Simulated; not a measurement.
Take NiO in the CsCl type structure (space group Pm-3m, No. 221; ferromagnetic; a hypothetical phase, not in the database extracts checked) as the base.

```xyz
2
Lattice="2.6123 0.0000 0.0000 0.0000 2.6123 0.0000 0.0000 0.0000 2.6123" Properties=species:S:1:pos:R:3 pbc="T T T"
Ni     0.0000     0.0000     0.0000
O      1.3061     1.3061     1.3061
```

Method: PBE, no SOC.

Before the change:

The largest site moment is 1.45 μB. The volume per atom is 8.91 Å³ and the space group comes out as Pm-3m (No. 221).

Now apply this change: the moments start antiparallel in the pattern ↑↓ in a 4-atom cell (cell doubled with q = (0, 1/2, 1/2) in the reciprocal basis of the base), and the cell is relaxed again.

Starting cell:

```yaml
crystal:
  lattice:
    - [-2.61226, 0.00000, 0.00000]
    - [0.00000, -2.61226, -2.61226]
    - [0.00000, -2.61226, 2.61226]
  atoms:
    - { symbol: Ni, position: [0.00000, 0.00000, 0.00000] }
    - { symbol: Ni, position: [0.00000, 0.50000, 0.50000] }
    - { symbol: O, position: [0.50000, 0.50000, 0.00000] }
    - { symbol: O, position: [0.50000, 0.00000, 0.50000] }
```

Signs of the starting moments, in the order of the atoms: + − 0 0.

Problem. What does the calculation give for the largest site moment after the change?

Solution. The largest site moment drops by 0.34 μB (1.45 μB → 1.11 μB).

Problem. What happens to the energy relative to the base?

Solution. The energy rises by 0.02 eV/atom (to 0.01 eV only: unlike meshes or grids).

Problem. Estimate the effect on the volume per atom.

Solution. The volume per atom decreases by 0.11 Å³, from 8.91 Å³ to 8.80 Å³.

Problem. What happens to the space group?

Solution. The space group (of the atoms, moments ignored) goes from Pm-3m (No. 221) to P4/mmm (No. 123).

Other magnetic orders, which the real material may have, were not ruled out. Stability against distortions was not tested. In the base, part of the moment sits on O (0.54 μB, parallel to that of Ni); another magnetic solution may exist. No Hubbard U is applied, and correlation can decide whether such a compound is a metal.
